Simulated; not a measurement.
Mo, response to strain

Consider Mo in the bcc (W type) structure (space group Im-3m, No. 229; a = 3.161 Å; relaxed with 0.1 eV smearing). Axes: x, y, z lie along the cube axes.

Strains are applied to the cell and any free atomic positions relax; under biaxial strain the out-of-plane vector relaxes too.

Level of theory: DFT with PBE, PAW potentials and a 420 eV plane-wave cutoff, spin-orbit coupling left out.

Candidates:
(a) biaxial strain +1.50 %, plane normal [001], relaxed out of plane
(b) biaxial strain +2.00 %, plane normal [001], relaxed out of plane
(c) biaxial strain −1.50 %, plane normal [001], relaxed out of plane
(d) biaxial strain −0.50 %, plane normal [001], relaxed out of plane

Notes on the quantities. in-plane stress: mean in-plane stress (compression positive).

**Question.** Order them by in-plane stress, lowest first.

**Answer.** (b) biaxial strain +2.00 %, plane normal [001], relaxed out of plane (-9.4 GPa), (a) biaxial strain +1.50 %, plane normal [001], relaxed out of plane (-7.2 GPa), (d) biaxial strain −0.50 %, plane normal [001], relaxed out of plane (+2.6 GPa), (c) biaxial strain −1.50 %, plane normal [001], relaxed out of plane (+8.0 GPa)

No phonon test of stability was made. All final runs are without spin polarisation.
